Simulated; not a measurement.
# GaSb: response to strain

Take GaSb in the zinc blende structure (space group F-43m, No. 216) as the base.

```
CELL_PARAMETERS angstrom
      0.00000     3.05573     3.05573
      3.05573     0.00000     3.05573
      3.05573     3.05573     0.00000
ATOMIC_POSITIONS crystal
  Ga 0.00000 0.00000 0.00000
  Sb 0.25000 0.25000 0.25000
```

Cartesian axes are those of the cell as printed.

Strains are applied to the cell and any free atomic positions relax.

Level of theory: PBEsol, PAW, cutoff 420 eV, spin-orbit coupling left out.

Candidates:
(a) uniaxial strain ε_zz = −2.00 %
(b) uniaxial strain ε_zz = −2.50 %
(c) uniaxial strain ε_zz = −3.00 %

Notes on the quantities. energy relative to the base: free energy F.

Order them by energy relative to the base, highest first.

(c) uniaxial strain ε_zz = −3.00 % (+6.6 meV/atom), (b) uniaxial strain ε_zz = −2.50 % (+4.6 meV/atom), (a) uniaxial strain ε_zz = −2.00 % (+2.9 meV/atom)

Whether these cells are dynamically stable was not tested. All final runs are without spin polarisation.
